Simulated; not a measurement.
# (HgSe)n/(AgI)m (110) superlattices, zinc blende type

Atoms and period relaxed at a fixed in-plane lattice; gaps are read on a 7×5 in-plane k-mesh and a few listed points alone, so those of 0.07 eV or less may close between them and don't show that the superlattice is a semiconductor. Materials are held in the type named, stable or not.

These are PBE (plane waves to 420 eV, PAW) values and carry that method's errors. Spin–orbit coupling is left out; with elements this heavy it can move edges by tenths of an eV.

| n/m | in-plane lattice | period (Å) | PBE gap (eV) |
|---|---|---|---|
| (1) 2/10 | AgI | 27.67 | 0.28 |
| (2) 5/7 | AgI | 26.98 | 0.05 |
| (3) 7/7 | AgI | 31.20 | 0.05 |
| (4) 5/3 | HgSe | [?] | 0.06 |
| (5) 7/7 | HgSe | 33.01 | 0.07 |
| (6) 11/1 | HgSe | 26.90 | 0.00 |

### Question
Complete the blanks.

### Answer

- (4) 5/3, period (Å): 18.59
